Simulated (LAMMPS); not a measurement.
System: a symmetric tilt boundary about [1-10] in Cu (fcc), boundary plane (992) of one grain on (-9-92) of the other.

Level of theory: classical force field (static), pair style eam, the elements' _u3.eam files (universal-3 set of Foiles, Baskes and Daw) (LAMMPS).

- boundary energy (lowest found): 0.597 J/m²
- excess volume: 0.11 Å
- Σ: 83
- rotation about the axis: 162.1 °
- disorientation (full cubic symmetry): 17.86 °
- largest excess energy of an atom: 0.22 eV
- lattice constant at 0 K: 3.615 Å
- cost: about 2.5 core-minutes (a rough figure)

Potential: the _u3.eam files of the LAMMPS distribution; the Cu file's header cites Foiles et al, Phys Rev B, 33, 7983 (1986).

Caution: the lowest energy was reached by 1 of 61 starts, so a lower structure may have been missed.
